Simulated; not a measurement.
Starting structure for Li on the 1x1 (110) surface of zinc-blende InP (cut with top plane In + P), one in a 2x1 cell, started at the site 'top In'.

Host crystal: zinc-blende InP, with a band gap (PBE, scalar-relativistic without spin-orbit coupling).

```
CELL_PARAMETERS angstrom
      8.42871     0.00000     0.00000
      0.00000     5.96000     0.00000
      0.00000     0.00000    27.50000
ATOMIC_POSITIONS crystal
  In 0.25000 0.55028 0.36260
  In 0.75000 0.55028 0.36260
  P  0.00000 0.76054 0.33871
  P  0.50000 0.76054 0.33871
  In 0.00000 0.97719 0.42064
  In 0.50000 0.97719 0.42064
  P  0.25000 0.22817 0.42353
  P  0.75000 0.22817 0.42353
  In 0.25000 0.48180 0.50000
  In 0.75000 0.48180 0.50000
  P  0.00000 0.73588 0.50000
  P  0.50000 0.73588 0.50000
  In 0.00000 0.97718 0.57935
  In 0.50000 0.97718 0.57935
  P  0.25000 0.22815 0.57648
  P  0.75000 0.22815 0.57648
  In 0.25000 0.55027 0.63740
  In 0.75000 0.55027 0.63740
  P  0.00000 0.76053 0.66129
  P  0.50000 0.76053 0.66129
  Li 0.25000 0.55027 0.73838
```

The numbers are results of PBE (plane waves to 420 eV, PAW), not measurements.

Set-up: 21 atoms, 8.9 Å thick at the start under the adsorbate (thin: gaps and levels are the slab's own); mesh 3x4x1; 0.01 eV smearing; dipole correction on; 8 atoms held, the rest relaxed; held to the start's symmetry, so lower structures may exist; spin-polarised, no spin-orbit, no U, no dispersion correction. Held atoms (counted from 1): 1, 2, 3, 4, 5, 6, 7, 8.

Which atoms move most when this structure relaxes, how far, and what energy is gained?

the energy falls by 1.21 eV. The run ends with a moment of 0.8 μB a cell, a value that depends on the mesh. At the end it is bonded to 2 In + 2 P. In PBE it is, or lies within 0.03 eV of, the lowest of the starts that converged. Moves over a fifth of the largest (Å, atoms counted from 1):

```csv
atom,Δx,Δy,Δz
Li21,0.00,2.70,-1.73
```

Path of the relaxation:

```csv
step,E − E_final (eV)
1,1.210
4,0.803
6,0.580
9,0.335
11,0.220
14,0.074
16,0.018
19,0.000
```
